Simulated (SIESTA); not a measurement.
Worked example: self-consistent single point of InF₃ (P1, 8 atoms in the cell) in SIESTA.

Computed with LDA PW92, numerical atomic orbitals DZP, PseudoDojo LDA standard norm-conserving potentials (rewritten from UPF to PSML) (SIESTA).

The change in words: atoms moved at random. Reference geometry:
```
CELL_PARAMETERS angstrom
      2.60214     1.50235     4.90751
     -2.60214     1.50235     4.90751
      0.00000    -3.00469     4.90751
ATOMIC_POSITIONS crystal
  In 0.50000 0.50000 0.50000
  In 0.00000 0.00000 0.00000
  F  0.39571 0.75000 0.10429
  F  0.60429 0.25000 0.89571
  F  0.10429 0.39571 0.75000
  F  0.89571 0.60429 0.25000
  F  0.75000 0.10429 0.39571
  F  0.25000 0.89571 0.60429
```

Reference input (self-consistent single point, DFT, LDA PW92, numerical atomic orbitals DZP, PseudoDojo LDA standard norm-conserving potentials (rewritten from UPF to PSML)): XC.functional = LDA; XC.authors = PW92; potentials = PseudoDojo LDA standard; PAO.BasisSize = DZP; PAO.EnergyShift = 0.005 Ry; MeshCutoff = 300 Ry; kgrid.MonkhorstPack = 5 5 5; OccupationFunction = FD; ElectronicTemperature = 50 meV; MaxSCFIterations = 150; SCF.Mixer.Method = Broyden; SCF.Mixer.Weight = 0.2. This run's input differs from it in these lines:

```diff
@@ -18,10 +18,10 @@
 %block AtomicCoordinatesAndAtomicSpecies
-     0.000000000    0.000000000    7.361260500  1
-     0.000000000    0.000000000    0.000000000  1
-    -0.921912181    1.407893507    6.134383750  2
-     0.921912181   -1.407893507    8.588137250  2
-    -0.758315639   -1.502346000    6.134383750  2
-     0.758315639    1.502346000    8.588137250  2
-     1.680227819    0.094452493    6.134383750  2
-    -1.680227819   -0.094452493    8.588137250  2
+     0.028446594   -0.078155044    7.358924527  1
+    -0.003195428    0.040461182   -0.052098094  1
+    -0.888274317    1.348876849    6.188263269  2
+     0.910884311   -1.377341799    8.584378100  2
+    -0.753832152   -1.520742227    6.164878998  2
+     0.715055061    1.510018481    8.573802422  2
+     1.683462279    0.134227103    6.152065498  2
+    -1.692548952   -0.057346049    8.558603873  2
 %endblock AtomicCoordinatesAndAtomicSpecies
```

The program printed (abridged):

```
        iscf     Eharris(eV)        E_KS(eV)     FreeEng(eV)     dDmax    Ef(eV) dHmax(eV)
   scf:    1    -7611.222091    -7617.187753    -7617.187753  1.837549 -7.318988  5.693968
   scf:    2    -7621.844230    -7619.778435    -7619.778435  0.078690 -6.864301  3.676541
   scf:    3    -7621.086454    -7620.694221    -7620.694221  0.079703 -6.513637  1.252186
   scf:    4    -7620.764599    -7620.740138    -7620.740138  0.057394 -6.730475  0.327289
   scf:    5    -7620.751139    -7620.746528    -7620.746528  0.005937 -6.710553  0.141877
   scf:    6    -7620.747290    -7620.747672    -7620.747672  0.005451 -6.693869  0.059197
   scf:    7    -7620.748107    -7620.747909    -7620.747909  0.001471 -6.694531  0.030868
   scf:    8    -7620.748021    -7620.747986    -7620.747986  0.001135 -6.696497  0.002111
   scf:    9    -7620.747987    -7620.747987    -7620.747987  0.000076 -6.696315  0.001356
   scf:   10    -7620.747987    -7620.747987    -7620.747987  0.000039 -6.696245  0.000973
SCF Convergence by DM+H criterion
max |DM_out - DM_in|         :     0.0000391955
max |H_out - H_in|      (eV) :     0.0009731539
SCF cycle converged after 10 iterations

Using DM_out to compute the final energy and forces

siesta: E_KS(eV) =            -7620.7480

siesta: E_KS - E_eggbox =     -7620.7480

siesta: Atomic forces (eV/Ang):
     1   -0.367754    1.337443   -0.213967
     2    0.599287   -0.477787    0.974148
     3   -0.664140    0.277595   -0.614120
     4    0.210012   -0.657505    0.518767
     5   -0.133647   -0.508179   -0.459796
     6    0.025163   -0.019450    0.048294
     7    0.343322    0.152263   -0.371615
     8   -0.013328   -0.100350    0.119341
   Tot   -0.001085    0.004031    0.001053
   Max    1.337443
   Res    0.497556    sqrt( Sum f_i^2 / 3N )
   Max    1.337443    constrained

   [... lines left out ...]
siesta: FreeEng =     -7620.747987
siesta: Cell volume =        115.109933 Ang**3
siesta:         -15.48641151         -9.68457453  kBar
   [... lines left out ...]
   [... 9 lines left out ...]

mulliken: Qtot =       68.000

Mulliken Atomic Populations:
Atom #   charge [q] valence [e]  Species
     1     1.137225   11.862775  In
     2     1.101425   11.898575  In
     3    -0.361815    7.361815  F
     4    -0.390922    7.390922  F
     5    -0.377341    7.377341  F
     6    -0.369233    7.369233  F
     7    -0.369336    7.369336  F
     8    -0.370003    7.370003  F
 Total    -0.000000
```

The run converged in 10 iterations. Against the reference run the free energy goes up by 18.3 meV/atom, the pressure goes from -2.90 to -1.55 GPa, the largest force goes from 0.015 to 1.403 eV/Å and the gap on the mesh goes from 3.844 to 3.695 eV.

The starting cell comes from a database of computed structures (which also holds hypothetical and non-ambient phases and stackings), without a prior relaxation at this level. For this run, on top of that: atoms moved at random. Values carry the incompleteness of an atom-centred basis. Forces in this geometry exceed 1 eV/Å.

Cost on one core of a shared machine: well under a minute.
